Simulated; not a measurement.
A structure of (SrZrO3)3/(BaHfO3)7 cubic perovskite (001) superlattice on SrZrO3 (SrZrO3 held in this type, which need not be the stable form; untilted, as the cell's symmetry holds it, where a distortion can lie lower) off equilibrium:

```yaml
crystal:
  lattice:
    - [4.17207, 0.00000, 0.00000]
    - [0.00000, 4.17207, 0.00000]
    - [0.00000, 0.00000, 42.19695]
  atoms:
    - { symbol: Sr, position: [0.00000, 0.00000, 0.00000] }
    - { symbol: O, position: [0.50000, 0.50000, 0.00000] }
    - { symbol: Zr, position: [0.50000, 0.50000, 0.04944] }
    - { symbol: O, position: [0.50000, 0.00000, 0.04944] }
    - { symbol: O, position: [0.00000, 0.50000, 0.04944] }
    - { symbol: Sr, position: [0.00000, 0.00000, 0.09887] }
    - { symbol: O, position: [0.50000, 0.50000, 0.09887] }
    - { symbol: Zr, position: [0.50000, 0.50000, 0.14831] }
    - { symbol: O, position: [0.50000, 0.00000, 0.14831] }
    - { symbol: O, position: [0.00000, 0.50000, 0.14831] }
    - { symbol: Sr, position: [0.00000, 0.00000, 0.19774] }
    - { symbol: O, position: [0.50000, 0.50000, 0.19774] }
    - { symbol: Zr, position: [0.50000, 0.50000, 0.24718] }
    - { symbol: O, position: [0.50000, 0.00000, 0.24718] }
    - { symbol: O, position: [0.00000, 0.50000, 0.24718] }
    - { symbol: Ba, position: [0.00000, 0.00000, 0.29702] }
    - { symbol: O, position: [0.50000, 0.50000, 0.29702] }
    - { symbol: Hf, position: [0.50000, 0.50000, 0.34726] }
    - { symbol: O, position: [0.50000, 0.00000, 0.34726] }
    - { symbol: O, position: [0.00000, 0.50000, 0.34726] }
    - { symbol: Ba, position: [0.00000, 0.00000, 0.39750] }
    - { symbol: O, position: [0.50000, 0.50000, 0.39750] }
    - { symbol: Hf, position: [0.50000, 0.50000, 0.44774] }
    - { symbol: O, position: [0.50000, 0.00000, 0.44774] }
    - { symbol: O, position: [0.00000, 0.50000, 0.44774] }
    - { symbol: Ba, position: [0.00000, 0.00000, 0.49798] }
    - { symbol: O, position: [0.50000, 0.50000, 0.49798] }
    - { symbol: Hf, position: [0.50000, 0.50000, 0.54823] }
    - { symbol: O, position: [0.50000, 0.00000, 0.54823] }
    - { symbol: O, position: [0.00000, 0.50000, 0.54823] }
    - { symbol: Ba, position: [0.00000, 0.00000, 0.59847] }
    - { symbol: O, position: [0.50000, 0.50000, 0.59847] }
    - { symbol: Hf, position: [0.50000, 0.50000, 0.64871] }
    - { symbol: O, position: [0.50000, 0.00000, 0.64871] }
    - { symbol: O, position: [0.00000, 0.50000, 0.64871] }
    - { symbol: Ba, position: [0.00000, 0.00000, 0.69895] }
    - { symbol: O, position: [0.50000, 0.50000, 0.69895] }
    - { symbol: Hf, position: [0.50000, 0.50000, 0.74919] }
    - { symbol: O, position: [0.50000, 0.00000, 0.74919] }
    - { symbol: O, position: [0.00000, 0.50000, 0.74919] }
    - { symbol: Ba, position: [0.00000, 0.00000, 0.79944] }
    - { symbol: O, position: [0.50000, 0.50000, 0.79944] }
    - { symbol: Hf, position: [0.50000, 0.50000, 0.84968] }
    - { symbol: O, position: [0.50000, 0.00000, 0.84968] }
    - { symbol: O, position: [0.00000, 0.50000, 0.84968] }
    - { symbol: Ba, position: [0.00000, 0.00000, 0.89992] }
    - { symbol: O, position: [0.50000, 0.50000, 0.89992] }
    - { symbol: Hf, position: [0.50000, 0.50000, 0.95016] }
    - { symbol: O, position: [0.50000, 0.00000, 0.95016] }
    - { symbol: O, position: [0.00000, 0.50000, 0.95016] }
```

Method: PBE (plane waves to 420 eV, PAW). No spin–orbit coupling. Its k-point mesh 6×6×1, Fermi–Dirac width 0.01 eV.

**Question.** What forces act on the atoms (eV/Å, in the order given), and what is the pressure?

**Answer.** 
```json
[
 {"atom": "Sr1", "Fx": "0.000", "Fy": "0.000", "Fz": "-0.007"},
 {"atom": "O2", "Fx": "0.000", "Fy": "0.000", "Fz": "-0.486"},
 {"atom": "Zr3", "Fx": "0.000", "Fy": "0.000", "Fz": "-0.031"},
 {"atom": "O4", "Fx": "0.000", "Fy": "0.000", "Fz": "0.007"},
 {"atom": "O5", "Fx": "0.000", "Fy": "0.000", "Fz": "0.007"},
 {"atom": "Sr6", "Fx": "0.000", "Fy": "0.000", "Fz": "-0.002"},
 {"atom": "O7", "Fx": "0.000", "Fy": "0.000", "Fz": "-0.009"},
 {"atom": "Zr8", "Fx": "0.000", "Fy": "0.000", "Fz": "-0.003"},
 {"atom": "O9", "Fx": "0.000", "Fy": "0.000", "Fz": "0.000"},
 {"atom": "O10", "Fx": "0.000", "Fy": "0.000", "Fz": "0.000"},
 {"atom": "Sr11", "Fx": "0.000", "Fy": "0.000", "Fz": "-0.005"},
 {"atom": "O12", "Fx": "0.000", "Fy": "0.000", "Fz": "0.047"},
 {"atom": "Zr13", "Fx": "0.000", "Fy": "0.000", "Fz": "-0.027"},
 {"atom": "O14", "Fx": "0.000", "Fy": "0.000", "Fz": "-0.200"},
 {"atom": "O15", "Fx": "0.000", "Fy": "0.000", "Fz": "-0.200"},
 {"atom": "Ba16", "Fx": "0.000", "Fy": "0.000", "Fz": "0.023"},
 {"atom": "O17", "Fx": "0.000", "Fy": "0.000", "Fz": "0.455"},
 {"atom": "Hf18", "Fx": "0.000", "Fy": "0.000", "Fz": "0.031"},
 {"atom": "O19", "Fx": "0.000", "Fy": "0.000", "Fz": "-0.006"},
 {"atom": "O20", "Fx": "0.000", "Fy": "0.000", "Fz": "-0.006"},
 {"atom": "Ba21", "Fx": "0.000", "Fy": "0.000", "Fz": "0.002"},
 {"atom": "O22", "Fx": "0.000", "Fy": "0.000", "Fz": "0.011"},
 {"atom": "Hf23", "Fx": "0.000", "Fy": "0.000", "Fz": "-0.001"},
 {"atom": "O24", "Fx": "0.000", "Fy": "0.000", "Fz": "0.000"},
 {"atom": "O25", "Fx": "0.000", "Fy": "0.000", "Fz": "0.000"},
 {"atom": "Ba26", "Fx": "0.000", "Fy": "0.000", "Fz": "0.000"},
 {"atom": "O27", "Fx": "0.000", "Fy": "0.000", "Fz": "0.001"},
 {"atom": "Hf28", "Fx": "0.000", "Fy": "0.000", "Fz": "-0.001"},
 {"atom": "O29", "Fx": "0.000", "Fy": "0.000", "Fz": "0.000"},
 {"atom": "O30", "Fx": "0.000", "Fy": "0.000", "Fz": "0.000"},
 {"atom": "Ba31", "Fx": "0.000", "Fy": "0.000", "Fz": "0.000"},
 {"atom": "O32", "Fx": "0.000", "Fy": "0.000", "Fz": "0.001"},
 {"atom": "Hf33", "Fx": "0.000", "Fy": "0.000", "Fz": "-0.001"},
 {"atom": "O34", "Fx": "0.000", "Fy": "0.000", "Fz": "0.000"},
 {"atom": "O35", "Fx": "0.000", "Fy": "0.000", "Fz": "0.000"},
 {"atom": "Ba36", "Fx": "0.000", "Fy": "0.000", "Fz": "0.000"},
 {"atom": "O37", "Fx": "0.000", "Fy": "0.000", "Fz": "0.001"},
 {"atom": "Hf38", "Fx": "0.000", "Fy": "0.000", "Fz": "-0.001"},
 {"atom": "O39", "Fx": "0.000", "Fy": "0.000", "Fz": "0.000"},
 {"atom": "O40", "Fx": "0.000", "Fy": "0.000", "Fz": "0.000"},
 {"atom": "Ba41", "Fx": "0.000", "Fy": "0.000", "Fz": "-0.001"},
 {"atom": "O42", "Fx": "0.000", "Fy": "0.000", "Fz": "-0.002"},
 {"atom": "Hf43", "Fx": "0.000", "Fy": "0.000", "Fz": "0.003"},
 {"atom": "O44", "Fx": "0.000", "Fy": "0.000", "Fz": "0.001"},
 {"atom": "O45", "Fx": "0.000", "Fy": "0.000", "Fz": "0.001"},
 {"atom": "Ba46", "Fx": "0.000", "Fy": "0.000", "Fz": "0.008"},
 {"atom": "O47", "Fx": "0.000", "Fy": "0.000", "Fz": "-0.044"},
 {"atom": "Hf48", "Fx": "0.000", "Fy": "0.000", "Fz": "0.047"},
 {"atom": "O49", "Fx": "0.000", "Fy": "0.000", "Fz": "0.194"},
 {"atom": "O50", "Fx": "0.000", "Fy": "0.000", "Fz": "0.194"}
]
```

Pressure: 0.97 GPa.
